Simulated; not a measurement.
**SiC under a change: uniaxial strain ε_xx = −5.14 %**

The parent structure is SiC in the zinc blende structure (space group F-43m, No. 216; a = 4.357 Å). Axes: x, y, z lie along the cube axes.

Now apply this change: the cell is compressed by 5.14 % along x with no lateral relaxation, atoms relaxed at fixed cell.

The values are results of an electronic-structure code, r2SCAN, PAW, cutoff 500 eV, spin-orbit coupling left out, earlier PAW set, not measurements. Settings: 13×13×13 k-points, 0.05 eV Fermi–Dirac smearing.

```tsv
quantity	base	changed	shift
space group	F-43m (No. 216)	I-4m2 (No. 119)	–
shortest interatomic distance	1.886 Å	1.855 Å	-0.0318 Å
energy relative to the base (free energy F)	0 meV/atom	+36 meV/atom	+36 meV/atom
pressure (mean of the normal stresses, compression positive)	0.0 kbar	130.3 kbar	+130.3 kbar
band gap	1.71 eV	1.11 eV	-0.60 eV
gap character	–	indirect, Γ → M	–
smallest direct gap	5.05 eV	5.06 eV	+0.004 eV
electron mass	0.64 mₑ along k, 0.23 mₑ across (at X)	0.56 mₑ along k, 0.24 mₑ across (at M)	–
hole mass	–	0.39 mₑ along x, 0.56 mₑ across (at Γ)	–
valence-band top at Γ (three highest levels, from the VBM)	0.00, 0.00, 0.00 eV	0.00, -0.35, -0.35 eV	–
valley order (the lowest conduction-band minima on the path, energy above the VBM, named in the base's zone)	X along ⟨100⟩ 1.71 eV	X along [100] 1.11 eV; X along [001] 1.63 eV	–
stress (xx, yy, zz, yz, xz, xy; compression positive)	–	(21.83, 8.63, 8.63, 0.00, 0.00, 0.00) GPa	–
```

Masses are band curvatures over ±0.01 Å⁻¹ around the edge. Along k means along the line from Γ to the band edge. No phonon test of stability was made. k-point labels follow each cell's own Brillouin zone.
